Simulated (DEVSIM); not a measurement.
System: abrupt In0.49Ga0.51P p-n junction, at 350 K.

Layer 1 from the left is In0.49Ga0.51P, thickness (μm) 2.50, Na (cm⁻³) 2.8e15, τn (s) 3.5e-10, τp (s) 3.5e-10. Layer 2 from the left is In0.49Ga0.51P, thickness (μm) 2.90, Nd (cm⁻³) 9.9e14, τn (s) 3.5e-10, τp (s) 3.5e-10.

Left contact: ohmic. Right contact: ohmic. Voltage is applied to the left contact. Recombination: SRH at mid-gap, radiative, Auger. Mobility is constant in doping.

The device is made up for the run: typed textbook-type constants, with dimensions and the other settings drawn at random. Values at 300 K; Nc and Nv go as T^1.5, mobilities as T to minus their exponent, the gap by Varshni's rule with the affinity fixed.

In0.49Ga0.51P: gap (eV) 1.89, affinity (eV) 4, permittivity 11.8, Nc (cm⁻³) 9e17, Nv (cm⁻³) 1.3e19, μn (cm²/Vs) 1500, μp (cm²/Vs) 80, T exponent of μn 1.66, T exponent of μp 2, B (cm³/s) 1e-10, Cn (cm⁶/s) 3e-30, Cp (cm⁶/s) 3e-30, Varshni α (eV/K) 0.0005, Varshni β (K) 250.

Model (solved in DEVSIM): 1D drift-diffusion, Boltzmann statistics, complete ionisation; no tunnelling, impact ionisation, image-force lowering or self-heating.

**Question.** What does the simulation give for the dark forward voltage at 1 A/cm², the largest field in the device at zero bias, the dark forward voltage at 100 A/cm²?

**Answer.** dark forward voltage at 1 A/cm² 1.246 V; largest field in the device at zero bias 17000 V/cm; dark forward voltage at 100 A/cm² 1.812 V.
